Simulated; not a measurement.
Pulling apart hcp Ru on a (0001) plane

A periodic column of 6 atoms of hcp Ru on a (0001) plane, 12.9 Å high with a cross-section of 6.41 Å², is opened rigidly by δ between two planes (Ru and Ru) that lie 2.15 Å apart in the crystal; no atom relaxes. E is the energy per area over the closed crystal. It reaches 5.37 J/m² at δ = 3.5 Å and 5.399 J/m² at 7 Å, which is taken as W, the work of separation into unrelaxed faces. Rose's binding relation, made for metals, has E = W·[1 - (1 + t)·exp(-t)] with t = δ/λ, so each row gives a t, and t should be a line through zero in δ. At large t a small error in W moves t much: 1 % in W is about 0.05 at t = 3. All values below come from PBE (plane waves to 420 eV, PAW). All rows share a 17×17×4 k mesh and Fermi-Dirac smearing of 0.1 eV (energies taken to zero smearing), without spin polarisation or spin-orbit coupling.

```
δ (Å)     t  E (J/m²)
-----  ----  --------
0.30   0.58     0.622
0.45   0.86     1.145
0.60   1.13     1.693
0.80   1.51     2.401
1.00   1.89     3.042
1.70      ?         ?
```

Task: Fit t against δ with a straight line, and predict the withheld value at δ = 1.70.

Result: With u = δ - 0.63, the rows have u = -0.33000, -0.18000, -0.03000, 0.17000, 0.37000. Means: u 0, t 1.194. About the means, the sum of products is 0.57590 and the sum of squares of u is 0.30800; the slope is their ratio. Least squares gives t = 1.194 + 1.870·u. Residuals (row less fit): 0.003, 0.003, -0.008, -0.002, 0.004; standard error 0.006 (degrees of freedom: 3). The slope gives λ = 0.53 Å, and the line's value at δ = 0 is 0.02, where the relation has zero. The relation's largest opening stress is W/(e·λ) = 5.399/(2.718 × 0.53) × 10 = 37 GPa; the steepest step between computed openings has 37 GPa. At the withheld row, u = 1.07000, so t = 1.194 + 1.870 × 1.07000 = 3.195. The calculation gives 3.31, 0.115 above the prediction (4.2 % of the range of t in the table). The row lies outside the fitted rows, so this is an extrapolation.

 Openings of 0.15, 1.3, 2.2 and 2.8 Å were run too and aren't shown. Only series are tabulated where E rises all the way to W of 0.6 J/m² or more and the shown t lie near a line through zero, so the table doesn't show how often the relation holds.

In energy, the predicted t means E = 5.399 × [1 - (1 + 3.19)·exp(-3.19)] = 4.47 J/m², against 4.55 J/m² from the run.

Each row is one calculation, so residuals can be the form's limits or numerical noise.
